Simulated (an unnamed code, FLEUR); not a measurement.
An unnamed-code input for a self-consistent single point of Al₃Ir (P6_3/mmc, 8 atoms in the cell) (DFT, PBEsol, plane waves, PAW files made with PBE):

Unnamed-code input:
```yaml
# Al3Ir
crystal:
  lattice:
    - [4.37346700, 0.00000000, 0.00000000]
    - [-2.18673400, 3.78753400, 0.00000000]
    - [0.00000000, 0.00000000, 7.92810700]
  atoms:
    - { symbol: Al, position: [0.00000000, 0.00000000, 0.25000000] }
    - { symbol: Al, position: [0.00000000, 0.00000000, 0.75000000] }
    - { symbol: Al, position: [0.33333300, 0.66666700, 0.57989000] }
    - { symbol: Al, position: [0.66666700, 0.33333300, 0.42011000] }
    - { symbol: Al, position: [0.66666700, 0.33333300, 0.07989000] }
    - { symbol: Al, position: [0.33333300, 0.66666700, 0.92011000] }
    - { symbol: Ir, position: [0.33333300, 0.66666700, 0.25000000] }
    - { symbol: Ir, position: [0.66666700, 0.33333300, 0.75000000] }
kpoints:
  mp_grid:
    grid: [7, 7, 4]
hamiltonian:
  xc: pbesol
  pseudopotentials:
    paw: { folder: ./paw }
    kind: paw
scf:
  occupations:
    method: gaussian
    width: 0.136
output:
  forces: true
  eigenvalues: true
  stress: true
```

Q: Translate this input to FLEUR.

A: One input that does it (others would too):

Input of the input generator:

```
scf Al3Ir
&input film=f /
1.0000000000 0.0000000426 0.0000000000
-0.5000000369 0.8660253825 0.0000000000
0.0000000000 0.0000000000 1.8127738251
8.2646553638
1.0 1.0 1.0

8
13 0.0000000000 0.0000000000 0.2500000000
13 0.0000000000 0.0000000000 0.7500000000
13 0.3333333333 0.6666666667 0.5798900000
13 0.6666666667 0.3333333333 0.4201100000
13 0.6666666667 0.3333333333 0.0798900000
13 0.3333333333 0.6666666667 0.9201100000
77 0.3333333333 0.6666666667 0.2500000000
77 0.6666666667 0.3333333333 0.7500000000

&comp jspins=1 /
&exco xctyp='PBEs' /
&kpt div1=7 div2=7 div3=4 gamma=t /
&end /
```

```xml
<?xml version="1.0" encoding="UTF-8" standalone="no"?>
<fleurInput fleurInputVersion="0.39">
   <comment>
      scf Al3Ir                                                                                           
   </comment>
   <calculationSetup>
      <cutoffs Kmax="4.5" Gmax="18.0" GmaxXC="18.0" numbands="0"/>
      <scfLoop itmax="80" minDistance="0.00001" maxIterBroyd="15" imix="Anderson" alpha="0.05" precondParam="0.0" spinf="2.0"/>
      <coreElectrons ctail="T" frcor="F" kcrel="0" coretail_lmax="0"/>
      <xcFunctional name="PBEs" relativisticCorrections="F"/>
      <magnetism jspins="1"/>
      <soc l_soc="F" theta="0.0" phi="0.0" spav="F"/>
      <expertModes spex="0" secvar="F"/>
      <geometryOptimization l_f="T" forcealpha="1.0" forcemix="BFGS" epsdisp="0.00001" epsforce="0.00001"/>
      <ldaU l_linMix="F" mixParam="0.05" spinf="1.0"/>
   </calculationSetup>
   <cell>
      <bzIntegration valenceElectrons="48.0" mode="gauss" fermiSmearingEnergy="0.00499791">
         <kPointListSelection listName="default-1"/>
         <!-- k-points included here -->
         <xi:include xmlns:xi="http://www.w3.org/2001/XInclude" href="kpts.xml"> </xi:include>
      </bzIntegration>
      <!-- symmetry operations included here -->
      <xi:include xmlns:xi="http://www.w3.org/2001/XInclude" href="sym.xml"> </xi:include>
      <bulkLattice scale="1.0">
         <bravaisMatrix>
            <row-1>    8.2646553637999993     0.0000003520743185     0.0000000000000000</row-1>
            <row-2>   -4.1323279868657821     7.1574013226655717     0.0000000000000000</row-2>
            <row-3>    0.0000000000000000     0.0000000000000000    14.9819509169689571</row-3>
         </bravaisMatrix>
      </bulkLattice>
   </cell>
   <atomSpecies>
      <species name="Aluminum (Al)" element="Al" atomicNumber="13">
         <mtSphere radius="1.76" gridPoints="609" logIncrement="0.018"/>
         <atomicCutoffs lmax="8" lnonsphr="6"/>
         <electronConfig flipSpins="F">
            <coreConfig>(1s1/2) (2s1/2) (2p1/2) (2p3/2)</coreConfig>
            <valenceConfig>(3s1/2) (3p1/2) (3p3/2)</valenceConfig>
            <stateOccupation state="(3p1/2)" spinUp="0.1666666666667" spinDown="0.1666666666667"/>
            <stateOccupation state="(3p3/2)" spinUp="0.3333333333333" spinDown="0.3333333333333"/>
         </electronConfig>
         <energyParameters s="3" p="3" d="3" f="4"/>
      </species>
      <species name="Iridium (Ir)" element="Ir" atomicNumber="77">
         <mtSphere radius="2.68" gridPoints="925" logIncrement="0.015"/>
         <atomicCutoffs lmax="10" lnonsphr="8"/>
         <electronConfig flipSpins="F">
            <coreConfig>(1s1/2) (2s1/2) (2p1/2) (2p3/2) (3s1/2) (3p1/2) (3p3/2) (4s1/2) (3d3/2) (3d5/2) (4p1/2) (4p3/2) (5s1/2) (4d3/2) (4d5/2) (4f5/2) (4f7/2)</coreConfig>
            <valenceConfig>(5p1/2) (5p3/2) (6s1/2) (5d3/2) (5d5/2)</valenceConfig>
            <stateOccupation state="(5d3/2)" spinUp="1.4" spinDown="1.4"/>
            <stateOccupation state="(5d5/2)" spinUp="2.1" spinDown="2.1"/>
         </electronConfig>
         <energyParameters s="6" p="6" d="5" f="5"/>
         <lo type="SCLO" l="1" n="5" eDeriv="0"/>
      </species>
   </atomSpecies>
   <atomGroups>
      <atomGroup species="Aluminum (Al)">
         <relPos label="                   1">.0000000000 .0000000000 1.000/4.000</relPos>
         <relPos label="                   2">.0000000000 .0000000000 -1.000/4.000</relPos>
         <force calculate="T" relaxXYZ="TTT"/>
      </atomGroup>
      <atomGroup species="Aluminum (Al)">
         <relPos label="                   3">1.000/3.000 -1.000/3.000 -.4201100000</relPos>
         <relPos label="                   4">-1.000/3.000 1.000/3.000 .4201100000</relPos>
         <relPos label="                   5">-1.000/3.000 1.000/3.000 .0798900000</relPos>
         <relPos label="                   6">1.000/3.000 -1.000/3.000 -.0798900000</relPos>
         <force calculate="T" relaxXYZ="TTT"/>
      </atomGroup>
      <atomGroup species="Iridium (Ir)">
         <relPos label="                   7">1.000/3.000 -1.000/3.000 1.000/4.000</relPos>
         <relPos label="                   8">-1.000/3.000 1.000/3.000 -1.000/4.000</relPos>
         <force calculate="T" relaxXYZ="TTT"/>
      </atomGroup>
   </atomGroups>
   <output dos="F" band="F" slice="F">
      <checks vchk="F" cdinf="F"/>
      <bandDOS minEnergy="-.5*Htr" maxEnergy="0.5*Htr" sigma="0.015" storeEVData="T"/>
      <vacuumDOS vacdos="F" integ="F" star="F" nstars="0" locx1="0.0" locy1="0.0" locx2="0.0" locy2="0.0" nstm="0" tworkf="0.0"/>
      <unfoldingBand unfoldBand="F" supercellX="1" supercellY="1" supercellZ="1"/>
      <plotting iplot="0" polar="F">
         <plot TwoD="T" vec1="  1.0  0.0  0.0" vec2="  0.0  1.0  0.0" vec3="  0.0  0.0  1.0" zero="  0.0  0.0  0.0" file="plot"/>
      </plotting>
      <chargeDensitySlicing numkpt="0" minEigenval="0.0" maxEigenval="0.0" nnne="0" pallst="F"/>
      <specialOutput eonly="F"/>
      <magneticCircularDichroism mcd="F" energyLo="-10.0" energyUp="0.0"/>
   </output>
  <!-- We include the file relax.xml here to enable relaxations (see documentation) -->
  <xi:include xmlns:xi="http://www.w3.org/2001/XInclude" href="relax.xml"> <xi:fallback/> </xi:include>
</fleurInput>
```

Basis settings and potentials, where a program has them, do not carry over. Nor does the request for the stress: this FLEUR input gives forces only. This input uses DFT, PBEsol, all-electron FLAPW (FLEUR), scalar-relativistic valence.

The starting cell comes from a database of computed structures (which also holds hypothetical and non-ambient phases and stackings), without a prior relaxation at this level. Its lattice was rescaled by a random factor within 2.5 % of one.
